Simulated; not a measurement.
Consider Bi2Se3 in the Bi2Te3 type structure (space group R-3m, No. 166).

```yaml
crystal:
  lattice:
    - [2.04070, 1.17820, 9.22188]
    - [-2.04070, 1.17820, 9.22188]
    - [0.00000, -2.35639, 9.22188]
  atoms:
    - { symbol: Bi, position: [0.40185, 0.40185, 0.40185] }
    - { symbol: Bi, position: [0.59815, 0.59815, 0.59815] }
    - { symbol: Se, position: [0.00000, 0.00000, 0.00000] }
    - { symbol: Se, position: [0.20782, 0.20782, 0.20782] }
    - { symbol: Se, position: [0.79218, 0.79218, 0.79218] }
```

The values are results of DFT with PBEsol-D3(BJ), PAW potentials and a 420 eV plane-wave cutoff, no SOC, not measurements.

For the base:

* **c/a ratio**: 6.778
* **Shortest interatomic distance**: 5.358 bohr

It is then changed as follows: a hydrostatic pressure of 45 GPa.

What does the calculation give for the c/a ratio after the change?

The c/a ratio increases by 2.5422 (6.778 → 9.321).

Estimate the effect on the shortest interatomic distance.

The shortest interatomic distance shrinks by 0.490 bohr to 4.868 bohr.

The mesh was chosen for an insulator and is coarse for the gapless case. At 45 GPa the axis ratio lies over 15 % from the base's: the layered structure has collapsed into a different form with the same space group. The shortest distance is then between two Se atoms, whereas in the base it is between Bi and Se, so its change is not the compression of one bond. Load acts through the strain it causes; cell and atoms are relaxed under it. No phonon test of stability was made. Competing high-pressure phases were not computed. All final runs are without spin polarisation.
